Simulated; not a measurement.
The parent structure is ZrO2 (space group P4_2/nmc, No. 137).

```yaml
crystal:
  lattice:
    - [3.58445, 0.00000, 0.00000]
    - [0.00000, 3.58445, 0.00000]
    - [0.00000, 0.00000, 5.17714]
  atoms:
    - { symbol: Zr, position: [0.00000, 0.00000, 0.00000] }
    - { symbol: Zr, position: [0.50000, 0.50000, 0.50000] }
    - { symbol: O, position: [0.00000, 0.50000, 0.20147] }
    - { symbol: O, position: [0.00000, 0.50000, 0.70147] }
    - { symbol: O, position: [0.50000, 0.00000, 0.29853] }
    - { symbol: O, position: [0.50000, 0.00000, 0.79853] }
```

Level of theory: PBEsol (PAW, no SOC).

Carriers are added at fixed cell with a uniform background, the atoms are then relaxed within the symmetry, and the runs are not spin-polarised; the Fermi–Dirac width is that of 300 K.

One change was made to it. Results:

| quantity | base | after |
|---|---|---|
| Fermi level relative to the doped band's edge (positive inside the band; to 0.05 eV) | – | +0.05 eV |
| gap between the host's bands | 4.00 eV | 4.10 eV |

Task: Which change produced these results?
A. electrons 2.0×10^21 cm⁻³
B. holes 2.0×10^22 cm⁻³
C. electrons 2.0×10^22 cm⁻³
D. holes 3.0×10^21 cm⁻³
E. electrons 3.0×10^21 cm⁻³

Result: D, holes 3.0×10^21 cm⁻³. For comparison, the Fermi level from band edge in the other runs: electrons 3.0×10^21 cm⁻³ gives +0.45 eV; holes 2.0×10^22 cm⁻³ gives +0.60 eV; electrons 2.0×10^22 cm⁻³ gives +0.65 eV; electrons 2.0×10^21 cm⁻³ gives +0.40 eV. In both runs at 2.0×10^22 cm⁻³ the oxygen atoms relaxed to z = 0.25 and 0.75, which raises the symmetry to I4/mmm, so these two values belong to a changed structure.

Charged cell with a jellium background: band edges are those of the host's band count, energies are not comparable with the neutral cell, and many-body gap narrowing is missing. Stability against distortions was not tested. This is not the structure that ZrO2 has at room temperature and ambient pressure.
